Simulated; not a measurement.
Cell and atoms of hydrogenated molten carbon (C$_{120}$H$_{16}$): The frame is taken from the liquid, at a set temperature of 3500 K (mean kinetic temperature of the stretch 3699 K), run with the CHGNet potential and a short-range wall. The volume is set by the preparation, not predicted. It is a model cell: composition and starting density were chosen by hand, and all elements were melted together. Levels lie close to the Fermi energy in this frame, and no moments were tried. The stretch lasted under a few ps.

```
CELL_PARAMETERS angstrom
     10.85335     0.00000     0.00000
      0.00000    10.85335     0.00000
      0.00000     0.00000    10.85335
ATOMIC_POSITIONS crystal
  C  0.18663 0.63383 0.58495
  C  0.48046 0.21445 0.16889
  C  0.15088 0.37749 0.33024
  C  0.55384 0.98387 0.77721
  C  0.52321 0.55280 0.86822
  C  0.69220 0.65037 0.16018
  C  0.75129 0.41320 0.84814
  C  0.73550 0.93231 0.43377
  C  0.63203 0.86208 0.41004
  C  0.62908 0.65942 0.56790
  C  0.09555 0.55634 0.02542
  C  0.92373 0.39476 0.33801
  C  0.93658 0.57454 0.37215
  C  0.84735 0.42996 0.76611
  C  0.57709 0.75450 0.47858
  C  0.01359 0.66533 0.42419
  C  0.23753 0.26165 0.05935
  C  0.56511 0.89563 0.30116
  C  0.50734 0.55152 0.00743
  C  0.80157 0.03135 0.21184
  C  0.19174 0.00138 0.26878
  C  0.01949 0.33184 0.38058
  C  0.32767 0.03035 0.96321
  C  0.82124 0.59802 0.08806
  C  0.44304 0.52362 0.63052
  C  0.16382 0.83537 0.38414
  C  0.38940 0.56464 0.26044
  C  0.19988 0.11271 0.31398
  C  0.39569 0.52644 0.51499
  C  0.47590 0.35691 0.13799
  C  0.76095 0.02494 0.35110
  C  0.38011 0.94910 0.60244
  C  0.81118 0.91532 0.00859
  C  0.13451 0.41051 0.18324
  C  0.98443 0.43518 0.77694
  C  0.13747 0.95204 0.89253
  C  0.95797 0.06752 0.93335
  C  0.00498 0.93362 0.56083
  C  0.02980 0.74192 0.84892
  C  0.38847 0.44219 0.22968
  C  0.29478 0.61704 0.07341
  C  0.95993 0.84134 0.89733
  C  0.72913 0.25574 0.47208
  C  0.56611 0.63914 0.79439
  C  0.33096 0.85920 0.54283
  C  0.12892 0.62063 0.41741
  C  0.30384 0.72094 0.12959
  C  0.89118 0.47852 0.12274
  C  0.24474 0.89821 0.81705
  C  0.90381 0.67142 0.02876
  C  0.49669 0.41930 0.80039
  C  0.49642 0.13082 0.09686
  C  0.71825 0.27323 0.33485
  C  0.49698 0.17498 0.89790
  C  0.25837 0.51760 0.56970
  C  0.86447 0.81866 0.96924
  C  0.12767 0.92692 0.17926
  C  0.70389 0.94221 0.65181
  C  0.33173 0.14749 0.48035
  C  0.37831 0.08796 0.59195
  C  0.49291 0.18294 0.30663
  C  0.78117 0.35955 0.28516
  C  0.53341 0.02745 0.16740
  C  0.56190 0.61447 0.67647
  C  0.74083 0.61627 0.51303
  C  0.25794 0.05382 0.43139
  C  0.71875 0.22993 0.03169
  C  0.58712 0.95572 0.65349
  C  0.09847 0.61625 0.68115
  C  0.81677 0.03823 0.92767
  C  0.48823 0.40980 0.03253
  C  0.82952 0.60688 0.42357
  C  0.87686 0.11864 0.17870
  C  0.04700 0.15591 0.00514
  C  0.35960 0.93706 0.87017
  C  0.86588 0.09645 0.64909
  C  0.54580 0.63826 0.38741
  C  0.19872 0.69443 0.33678
  C  0.48748 0.97925 0.27285
  C  0.31463 0.67129 0.25919
  C  0.35237 0.27880 0.66818
  C  0.01946 0.62802 0.92974
  C  0.20604 0.44506 0.67869
  C  0.21249 0.23622 0.28909
  C  0.49180 0.11416 0.79560
  C  0.64081 0.94631 0.14206
  C  0.20930 0.04740 0.93738
  C  0.42215 0.12577 0.97987
  C  0.63790 0.78643 0.96913
  C  0.41936 0.19995 0.38938
  C  0.76589 0.97335 0.54490
  C  0.43223 0.42452 0.69765
  C  0.04119 0.47441 0.11492
  C  0.77102 0.16087 0.38872
  C  0.17116 0.26675 0.17404
  C  0.25000 0.91292 0.44118
  C  0.23798 0.33210 0.71210
  C  0.82205 0.23246 0.55391
  C  0.82728 0.39648 0.17080
  C  0.89987 0.00711 0.59074
  C  0.48438 0.87324 0.63401
  C  0.26208 0.77455 0.63174
  C  0.22140 0.50403 0.01371
  C  0.09248 0.89477 0.29159
  C  0.18740 0.80607 0.70489
  C  0.55826 0.77090 0.87638
  C  0.23662 0.38070 0.98694
  C  0.94798 0.19349 0.09277
  C  0.66586 0.34884 0.96243
  C  0.69607 0.87746 0.06085
  C  0.16383 0.14562 0.00775
  C  0.08668 0.50742 0.75497
  C  0.74100 0.12164 0.98569
  C  0.08801 0.72749 0.74081
  C  0.53726 0.33439 0.92268
  C  0.42752 0.17835 0.65805
  C  0.48385 0.89577 0.84378
  C  0.59899 0.65365 0.07142
  C  0.82265 0.28038 0.10280
  C  0.01269 0.94656 0.91493
  H  0.03057 0.95185 0.47267
  H  0.99599 0.83094 0.34626
  H  0.12835 0.52925 0.39505
  H  0.35074 0.36573 0.31934
  H  0.93914 0.12224 0.71364
  H  0.01150 0.71407 0.52517
  H  0.74116 0.02592 0.72088
  H  0.08438 0.92029 0.61731
  H  0.87736 0.31762 0.57901
  H  0.32525 0.83292 0.15924
  H  0.98075 0.27204 0.49134
  H  0.10104 0.98916 0.09210
  H  0.73824 0.72103 0.20780
  H  0.24754 0.31832 0.84981
  H  0.41182 0.47128 0.44474
  H  0.99715 0.32180 0.73738
```

Level of theory: PBE, scalar-relativistic without spin-orbit coupling (plane waves to 420 eV, PAW). Sampling: one k-point at (1/4, 1/4, 1/4); Fermi-Dirac width 0.1 eV; no spin polarisation. One k-point is coarse where levels lie close to the Fermi energy, as here: forces can move by some tenths of an eV/Å on a denser mesh.

**Question.** What static pressure (without the ions' kinetic part) does the frame have on this sampling and cutoff?

**Answer.** 3.99 GPa

**Question.** Predict the force on each atom.

**Answer.** 
| atom | Fx | Fy | Fz |
|---|---|---|---|
| C1 | 3.27 | -1.01 | -1.26 |
| C2 | 0.10 | 11.84 | 8.54 |
| C3 | -3.16 | -3.33 | -0.56 |
| C4 | -5.15 | 3.76 | 2.26 |
| C5 | -1.76 | -4.74 | 3.15 |
| C6 | 1.61 | -2.81 | -2.69 |
| C7 | 2.37 | -1.27 | -0.82 |
| C8 | -0.87 | 0.05 | -1.58 |
| C9 | -2.50 | -3.65 | -0.03 |
| C10 | 1.05 | 0.75 | -1.81 |
| C11 | -2.52 | -1.37 | -2.53 |
| C12 | -3.08 | 2.54 | 0.39 |
| C13 | -2.03 | 0.33 | 0.53 |
| C14 | -1.68 | 0.07 | 5.86 |
| C15 | 0.36 | -1.28 | -3.01 |
| C16 | -3.13 | 0.39 | 2.32 |
| C17 | -3.15 | 0.83 | -3.40 |
| C18 | 1.75 | -2.64 | 3.35 |
| C19 | 3.79 | 0.46 | -1.79 |
| C20 | -2.50 | -1.21 | 3.69 |
| C21 | -2.92 | -0.74 | -5.18 |
| C22 | 1.48 | -0.27 | 2.31 |
| C23 | 5.41 | -1.99 | -3.30 |
| C24 | 2.10 | -1.61 | 1.92 |
| C25 | 4.80 | 4.26 | -0.32 |
| C26 | 4.66 | -1.45 | -1.65 |
| C27 | -1.10 | -1.25 | -0.32 |
| C28 | 1.67 | -0.36 | 4.69 |
| C29 | -4.15 | 1.97 | 0.91 |
| C30 | -4.38 | -1.42 | 7.52 |
| C31 | 3.09 | 5.90 | -4.46 |
| C32 | 4.39 | 4.43 | 3.51 |
| C33 | -4.90 | 3.21 | -0.07 |
| C34 | -0.97 | -3.59 | 3.97 |
| C35 | -2.15 | -4.31 | -3.13 |
| C36 | 5.44 | 0.67 | -2.48 |
| C37 | 0.29 | -2.24 | 0.18 |
| C38 | -2.03 | 1.44 | 2.66 |
| C39 | -1.64 | -3.46 | 4.13 |
| C40 | 2.65 | -2.51 | 1.90 |
| C41 | -1.33 | -3.86 | -4.41 |
| C42 | 1.46 | -4.87 | -3.41 |
| C43 | 0.81 | -3.12 | -0.30 |
| C44 | -0.64 | 4.76 | 3.72 |
| C45 | -6.48 | -1.86 | -2.75 |
| C46 | 5.89 | 1.66 | -0.33 |
| C47 | 1.05 | 4.38 | 3.12 |
| C48 | 6.20 | 9.40 | -3.40 |
| C49 | -4.40 | -2.25 | -0.87 |
| C50 | -1.24 | 2.72 | -4.52 |
| C51 | 2.40 | 1.43 | 7.61 |
| C52 | -2.03 | -7.00 | -4.63 |
| C53 | -1.56 | -3.93 | 3.15 |
| C54 | 0.29 | 5.23 | 0.69 |
| C55 | -0.60 | 1.83 | 2.58 |
| C56 | 3.09 | -8.46 | 1.38 |
| C57 | 1.71 | 3.55 | -3.86 |
| C58 | 5.03 | 4.10 | 0.29 |
| C59 | 2.28 | -3.17 | 0.05 |
| C60 | 0.13 | -1.94 | -2.52 |
| C61 | 1.13 | 1.20 | -4.28 |
| C62 | 5.93 | 6.56 | -0.31 |
| C63 | 3.13 | -3.44 | -4.19 |
| C64 | -2.19 | -0.54 | -6.30 |
| C65 | 2.35 | -0.31 | -3.01 |
| C66 | -2.49 | 0.03 | -3.02 |
| C67 | 1.21 | 4.72 | -0.89 |
| C68 | -4.19 | -3.65 | 1.97 |
| C69 | -0.58 | 2.36 | 1.21 |
| C70 | 1.25 | 0.73 | 5.26 |
| C71 | 2.05 | 2.56 | -3.85 |
| C72 | -6.41 | -0.30 | 4.84 |
| C73 | 3.14 | 2.04 | -3.22 |
| C74 | -11.06 | -0.42 | -0.39 |
| C75 | -0.72 | -1.37 | 1.17 |
| C76 | 0.80 | 12.32 | 4.77 |
| C77 | -0.49 | 2.40 | 2.90 |
| C78 | 2.83 | 2.77 | 1.47 |
| C79 | -2.93 | 1.25 | 1.01 |
| C80 | -2.41 | -1.68 | 1.66 |
| C81 | 0.08 | 5.60 | 0.56 |
| C82 | -1.68 | 2.30 | 5.86 |
| C83 | -2.13 | 0.76 | -0.70 |
| C84 | -2.30 | 1.13 | 0.19 |
| C85 | 1.74 | -1.61 | -8.44 |
| C86 | -1.70 | 4.49 | 1.37 |
| C87 | -2.53 | 3.10 | 3.65 |
| C88 | 0.72 | -1.66 | 4.75 |
| C89 | -1.24 | -1.59 | 4.12 |
| C90 | -3.77 | 0.21 | 4.90 |
| C91 | 5.00 | -3.39 | 1.73 |
| C92 | 0.23 | -6.54 | 2.50 |
| C93 | -2.82 | 2.01 | -1.36 |
| C94 | -3.67 | -3.95 | -1.32 |
| C95 | 1.51 | 6.30 | -1.67 |
| C96 | 0.81 | -0.50 | 1.77 |
| C97 | 3.08 | -3.51 | 1.15 |
| C98 | 1.32 | 0.70 | 3.73 |
| C99 | -5.18 | -8.73 | 2.82 |
| C100 | 0.39 | -8.83 | -7.44 |
| C101 | -0.04 | 2.27 | -0.35 |
| C102 | 6.84 | -6.46 | -13.64 |
| C103 | 2.32 | 4.77 | 2.04 |
| C104 | -4.47 | -3.33 | 3.24 |
| C105 | -4.51 | 6.17 | 12.73 |
| C106 | 0.03 | 1.30 | -2.81 |
| C107 | 1.47 | -4.48 | -0.49 |
| C108 | -3.39 | 0.31 | 3.72 |
| C109 | 2.55 | -1.09 | -4.30 |
| C110 | -1.32 | -0.77 | -4.02 |
| C111 | 5.01 | 2.07 | -1.43 |
| C112 | 1.18 | -1.90 | -5.07 |
| C113 | 0.22 | -1.23 | -2.72 |
| C114 | 1.34 | 1.06 | -1.11 |
| C115 | -1.75 | 0.04 | -2.51 |
| C116 | 1.96 | -1.61 | 6.11 |
| C117 | 2.17 | -2.02 | -0.86 |
| C118 | -1.55 | -2.43 | -2.23 |
| C119 | 2.58 | -2.92 | -1.18 |
| C120 | 2.97 | 7.04 | -2.77 |
| H121 | 0.16 | -0.12 | -2.95 |
| H122 | 0.64 | 1.55 | -1.85 |
| H123 | 0.88 | -3.26 | -0.21 |
| H124 | 0.86 | 1.77 | -2.27 |
| H125 | -0.30 | 1.60 | 0.69 |
| H126 | -1.68 | -0.31 | -2.51 |
| H127 | 0.00 | -2.38 | -0.58 |
| H128 | 0.21 | 0.47 | 0.84 |
| H129 | -0.43 | -0.96 | 0.99 |
| H130 | -0.66 | -2.51 | -2.66 |
| H131 | 1.45 | 0.75 | -3.27 |
| H132 | 0.10 | -2.42 | 2.11 |
| H133 | -0.31 | 1.39 | 1.10 |
| H134 | -0.83 | 1.25 | -0.42 |
| H135 | 1.11 | -2.96 | -3.16 |
| H136 | 0.42 | 2.83 | 1.83 |
(forces in eV/Å)
